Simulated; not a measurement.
Start of a relaxation of WS2 on GaN(0001):H-slab (WS2 trigonal-prismatic (1H); layers strained to one cell):

```
CELL_PARAMETERS angstrom
      3.19475     0.00000     0.00000
     -1.59738     2.76674     0.00000
      0.00000     0.00000    32.18100
ATOMIC_POSITIONS crystal
  N  0.33333 0.66667 0.31230
  Ga 0.66667 0.33334 0.33313
  N  0.66667 0.33334 0.39404
  Ga 0.33333 0.66667 0.41487
  N  0.33333 0.66667 0.47577
  Ga 0.66667 0.33334 0.49661
  H  0.33333 0.66667 0.27967
  H  0.66667 0.33334 0.54509
  S  0.66667 0.33334 0.62277
  W  0.00000 0.00000 0.67156
  S  0.66667 0.33334 0.72034
```

Method: PBE+D3(BJ) (plane waves to 420 eV, PAW). Spin–orbit coupling is left out. Its k-point mesh 12×12×1, Fermi–Dirac width 0.01 eV. A dipole correction is on.

Held fixed: the whole cell; free forces relaxed under 0.012 eV/Å.

Q: What does it relax into, and how much energy is released?

A: The energy falls by 0.161 eV, and the end has space group P3m1, which the start had and the run cannot lower; the largest move of an atom within the cell is 0.230 Å (S9).

```
CELL_PARAMETERS angstrom
      3.19475     0.00000     0.00000
     -1.59738     2.76674     0.00000
      0.00000     0.00000    32.18100
ATOMIC_POSITIONS crystal
  N  0.33333 0.66667 0.30912
  Ga 0.66667 0.33333 0.33111
  N  0.66667 0.33333 0.38966
  Ga 0.33333 0.66667 0.41318
  N  0.33333 0.66667 0.47172
  Ga 0.66667 0.33333 0.49527
  H  0.33333 0.66667 0.27725
  H  0.66667 0.33333 0.54358
  S  0.66667 0.33333 0.62992
  W  0.00000 0.00000 0.67839
  S  0.66667 0.33333 0.72694
```
